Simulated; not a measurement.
Start of a relaxation of (SiC)8/(AlN)8 zinc blende (110) superlattice on SiC (AlN held in this type, which need not be the stable form):

```yaml
crystal:
  lattice:
    - [3.09705, 0.00000, 0.00000]
    - [0.00000, 4.37979, 0.00000]
    - [0.00000, 0.00000, 24.87260]
  atoms:
    - { symbol: Si, position: [0.00000, 0.00000, 0.00000] }
    - { symbol: C, position: [0.50000, 0.25000, 0.00000] }
    - { symbol: Si, position: [0.50000, 0.50000, 0.06226] }
    - { symbol: C, position: [0.00000, 0.75000, 0.06226] }
    - { symbol: Si, position: [0.00000, 0.00000, 0.12452] }
    - { symbol: C, position: [0.50000, 0.25000, 0.12452] }
    - { symbol: Si, position: [0.50000, 0.50000, 0.18677] }
    - { symbol: C, position: [0.00000, 0.75000, 0.18677] }
    - { symbol: Si, position: [0.00000, 0.00000, 0.24903] }
    - { symbol: C, position: [0.50000, 0.25000, 0.24903] }
    - { symbol: Si, position: [0.50000, 0.50000, 0.31129] }
    - { symbol: C, position: [0.00000, 0.75000, 0.31129] }
    - { symbol: Si, position: [0.00000, 0.00000, 0.37355] }
    - { symbol: C, position: [0.50000, 0.25000, 0.37355] }
    - { symbol: Si, position: [0.50000, 0.50000, 0.43581] }
    - { symbol: C, position: [0.00000, 0.75000, 0.43581] }
    - { symbol: Al, position: [0.00000, 0.00000, 0.49831] }
    - { symbol: N, position: [0.50000, 0.25000, 0.49831] }
    - { symbol: Al, position: [0.50000, 0.50000, 0.56105] }
    - { symbol: N, position: [0.00000, 0.75000, 0.56105] }
    - { symbol: Al, position: [0.00000, 0.00000, 0.62379] }
    - { symbol: N, position: [0.50000, 0.25000, 0.62379] }
    - { symbol: Al, position: [0.50000, 0.50000, 0.68653] }
    - { symbol: N, position: [0.00000, 0.75000, 0.68653] }
    - { symbol: Al, position: [0.00000, 0.00000, 0.74928] }
    - { symbol: N, position: [0.50000, 0.25000, 0.74928] }
    - { symbol: Al, position: [0.50000, 0.50000, 0.81202] }
    - { symbol: N, position: [0.00000, 0.75000, 0.81202] }
    - { symbol: Al, position: [0.00000, 0.00000, 0.87476] }
    - { symbol: N, position: [0.50000, 0.25000, 0.87476] }
    - { symbol: Al, position: [0.50000, 0.50000, 0.93750] }
    - { symbol: N, position: [0.00000, 0.75000, 0.93750] }
```

Computed with PBE (plane waves to 420 eV, PAW). No spin–orbit coupling. Its k-point mesh 8×6×1, Fermi–Dirac width 0.01 eV.

Held fixed: cell quantities a, b, angles; free forces relaxed under 0.02 eV/Å.

### Question
What does it relax into, and how much energy is released?

### Answer
The energy falls by 0.297 eV, and the end has space group Pmn2_1, which the start had and the run cannot lower.

```yaml
crystal:
  lattice:
    - [3.09705, 0.00000, 0.00000]
    - [0.00000, 4.37979, 0.00000]
    - [0.00000, 0.00000, 24.86423]
  atoms:
    - { symbol: Si, position: [0.00000, 0.99155, 0.00051] }
    - { symbol: C, position: [0.50000, 0.23043, 0.00096] }
    - { symbol: Si, position: [0.50000, 0.48108, 0.06240] }
    - { symbol: C, position: [0.00000, 0.73114, 0.06154] }
    - { symbol: Si, position: [0.00000, 0.98185, 0.12429] }
    - { symbol: C, position: [0.50000, 0.23196, 0.12479] }
    - { symbol: Si, position: [0.50000, 0.48157, 0.18691] }
    - { symbol: C, position: [0.00000, 0.73161, 0.18655] }
    - { symbol: Si, position: [0.00000, 0.98157, 0.24889] }
    - { symbol: C, position: [0.50000, 0.23161, 0.24925] }
    - { symbol: Si, position: [0.50000, 0.48185, 0.31152] }
    - { symbol: C, position: [0.00000, 0.73196, 0.31102] }
    - { symbol: Si, position: [0.00000, 0.98108, 0.37341] }
    - { symbol: C, position: [0.50000, 0.23114, 0.37427] }
    - { symbol: Si, position: [0.50000, 0.49155, 0.43530] }
    - { symbol: C, position: [0.00000, 0.73043, 0.43485] }
    - { symbol: Al, position: [0.00000, 0.00766, 0.49764] }
    - { symbol: N, position: [0.50000, 0.26800, 0.49728] }
    - { symbol: Al, position: [0.50000, 0.51886, 0.56074] }
    - { symbol: N, position: [0.00000, 0.76905, 0.56162] }
    - { symbol: Al, position: [0.00000, 0.01830, 0.62395] }
    - { symbol: N, position: [0.50000, 0.26925, 0.62345] }
    - { symbol: Al, position: [0.50000, 0.51833, 0.68637] }
    - { symbol: N, position: [0.00000, 0.76937, 0.68670] }
    - { symbol: Al, position: [0.00000, 0.01833, 0.74944] }
    - { symbol: N, position: [0.50000, 0.26937, 0.74911] }
    - { symbol: Al, position: [0.50000, 0.51830, 0.81186] }
    - { symbol: N, position: [0.00000, 0.76925, 0.81236] }
    - { symbol: Al, position: [0.00000, 0.01886, 0.87507] }
    - { symbol: N, position: [0.50000, 0.26905, 0.87418] }
    - { symbol: Al, position: [0.50000, 0.50766, 0.93817] }
    - { symbol: N, position: [0.00000, 0.76800, 0.93853] }
```
